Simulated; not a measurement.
# Response to strain in Pb

Take Pb in the fcc (Cu type) structure (space group Fm-3m, No. 225; a = 4.934 Å; relaxed with 0.1 eV smearing) as the base. Axes: x, y, z lie along the cube axes.

Strains are applied to the cell and any free atomic positions relax; under biaxial strain the out-of-plane vector relaxes too.

Method: DFT with PBEsol, PAW potentials and a 420 eV plane-wave cutoff, spin-orbit coupling left out.

Candidates:
(a) biaxial strain −1.25 %, plane normal [111], relaxed out of plane
(b) biaxial strain −2.08 %, plane normal [111], relaxed out of plane
(c) biaxial strain +0.83 %, plane normal [111], relaxed out of plane

Notes on the quantities. in-plane stress: mean in-plane stress (compression positive).

Q: Order them by in-plane stress, highest first.

A: (b) biaxial strain −2.08 %, plane normal [111], relaxed out of plane (+1.8 GPa), (a) biaxial strain −1.25 %, plane normal [111], relaxed out of plane (+1.1 GPa), (c) biaxial strain +0.83 %, plane normal [111], relaxed out of plane (-0.6 GPa)

No phonon test of stability was made.
